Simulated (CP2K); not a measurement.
A self-consistent single point of CdSiP₂ (P1, 8 atoms in the cell) with CP2K.

Method of the run: PBE, GPW, DZVP-MOLOPT-PBE-GTH basis, GTH-PBE potentials (POTENTIAL_UZH) in CP2K.

The change in words: atoms moved at random. Reference geometry:
```
CELL_PARAMETERS angstrom
      6.59995     0.00000     0.00000
      2.11296     6.25258     0.00000
     -4.35645    -3.12629     3.84798
ATOMIC_POSITIONS crystal
  Cd 0.75000 0.25000 0.50000
  Cd 0.00000 0.00000 0.00000
  Si 0.25000 0.75000 0.50000
  Si 0.50000 0.50000 0.00000
  P  0.13240 0.12500 0.50740
  P  0.61760 0.62500 0.49260
  P  0.37500 0.86760 0.99260
  P  0.87500 0.38240 0.00740
```

Reference input (self-consistent single point, DFT PBE, GPW, DZVP-MOLOPT-PBE-GTH basis, GTH-PBE potentials (POTENTIAL_UZH)): CUTOFF = 500 Ry; REL_CUTOFF = 50 Ry; SMEAR/METHOD = GAUSSIAN; SIGMA = 0.272 eV; KPOINTS/SCHEME = MONKHORST-PACK 6 6 6; GAMMA_CENTERED = T; XC_FUNCTIONAL = PBE; Cd/BASIS_SET = DZVP-MOLOPT-PBE-GTH-q12; Cd/POTENTIAL = GTH-PBE-q12; Si/BASIS_SET = DZVP-MOLOPT-PBE-GTH-q4; Si/POTENTIAL = GTH-PBE-q4; P/BASIS_SET = DZVP-MOLOPT-PBE-GTH-q5. This run's input differs from it in these lines:

```diff
@@ -70,10 +70,10 @@
       SCALED
-      Cd       0.75000000     0.25000000     0.50000000
-      Cd       0.00000000     0.00000000     0.00000000
-      Si       0.25000000     0.75000000     0.50000000
-      Si       0.50000000     0.50000000     0.00000000
-      P        0.13240000     0.12500000     0.50740000
-      P        0.61760000     0.62500000     0.49260000
-      P        0.37500000     0.86760000     0.99260000
-      P        0.87500000     0.38240000     0.00740000
+      Cd       0.74584400     0.26546700     0.51250900
+      Cd      -0.00345500    -0.00459000    -0.00957900
+      Si       0.24409100     0.75029900     0.49330600
+      Si       0.50782900     0.49306100     0.00119500
+      P        0.13234100     0.11845800     0.50002700
+      P        0.61899400     0.61906100     0.49143200
+      P        0.37622200     0.87299500     0.99645900
+      P        0.87813300     0.38525100     0.01465200
     &END COORD
```

Log, with long lists cut:

```
 SCF WAVEFUNCTION OPTIMIZATION

  Step     Update method      Time    Convergence         Total energy    Change
     1 NoMix/Diag. 0.30E+00      -     1.19894851      -126.9728278247 -1.27E+02
     2 Broy./Diag. 0.30E+00      -     0.06897505      -126.7734614895  1.99E-01
     3 Broy./Diag. 0.30E+00      -     0.06301516      -126.3999979911  3.73E-01
     4 Broy./Diag. 0.30E+00      -     0.00978915      -126.3140837411  8.59E-02
     5 Broy./Diag. 0.30E+00      -     0.00230303      -126.3980181403 -8.39E-02
     6 Broy./Diag. 0.30E+00      -     0.00139526      -126.3768905884  2.11E-02
   [... 2 lines left out ...]
     9 Broy./Diag. 0.30E+00      -     0.00005651      -126.3579724016 -7.34E-04
    10 Broy./Diag. 0.30E+00      -     0.00001007      -126.3581542269 -1.82E-04
    11 Broy./Diag. 0.30E+00      -     0.00000426      -126.3582069862 -5.28E-05
    12 Broy./Diag. 0.30E+00      -     0.00000052      -126.3582372433 -3.03E-05
  *** SCF run converged in    12 steps ***

  Overlap energy of the core charge distribution:               0.00000002280485
  Self energy of the core charge distribution:               -233.81596207276900
  Core Hamiltonian energy:                                     66.93977034754444
  Hartree energy:                                              63.10612689354071
  Exchange-correlation energy:                                -22.58817190553505
  Smearing free energy correction:                             -0.00000052886073
  Fermi energy:                                                 0.24490978507215

  Total energy:                                              -126.35823724326869
  Total energy (extrapolated to sigma->0):                   -126.35823697883832

   [... lines left out ...]

 STRESS| Analytical stress tensor [bar]
 STRESS|                        x                   y                   z
 STRESS|      x        8.65759261644E+04  -7.19636886767E+02   9.39352843178E+02
 STRESS|      y       -7.19636886767E+02   1.23179886556E+05   1.52516351377E+02
 STRESS|      z        9.39352843178E+02   1.52516351377E+02   1.04015344835E+05
 STRESS| 1/3 Trace                                             1.04590385852E+05
```

The run converged in 12 iterations. Against the reference run the free energy goes up by 24.1 meV/atom, the pressure goes from 10.09 to 10.46 GPa, the largest force goes from 2.791 to 3.739 eV/Å and the gap on the mesh goes from 1.309 to 1.269 eV.

The starting cell was generated: these elements placed on a structure prototype, without a prior relaxation; it need not be a known phase or ordering of this composition. For this run, on top of that: atoms moved at random. Values carry the incompleteness of an atom-centred basis. With a pressure of about 10 GPa the cell is away from its equilibrium volume at this level. Forces in this geometry exceed 1 eV/Å.

Cost on one core of a shared machine: roughly 3 min.
